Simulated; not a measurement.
Structures of equal composition on the (000-1) surface of wurtzite AlN (N plane on top): 2x2 Si adatom at H3; 2x2 Si adatom at T4. The slabs share one bottom face, and each structure is named by its start. These are constructed structures in small cells; real faces may alloy, dewet or reconstruct in larger ones, and not all known structures of the face are among them. Slabs of about 13 Å, Fermi-Dirac smearing of 0.025 eV. Bottom of the slabs: H caps. Relaxed from the named starts with such symmetry as they have, on meshes of like density; energies extrapolated to zero smearing; spin only where a row says so; no spin-orbit coupling, no U. Brackets mark spin-polarised runs, whose order is one that fits the cell. Where a second, spin-polarised start was run, the lower counts.

All values below come from r2SCAN, at the PBE geometry (plane waves to 500 eV, PAW).

Question: Put the candidates in order of energy per 1x1 cell, lowest first, for r2SCAN, at the PBE geometry.

Answer: 2x2 Si adatom at H3 (0.000 eV [spin, 1.0 μB a cell], gap 0.85 eV on the mesh), 2x2 Si adatom at T4 (0.392 eV (3 N–Si bonds formed) [spin, 1.0 μB a cell], a narrow gap of 0.11 eV by band count)
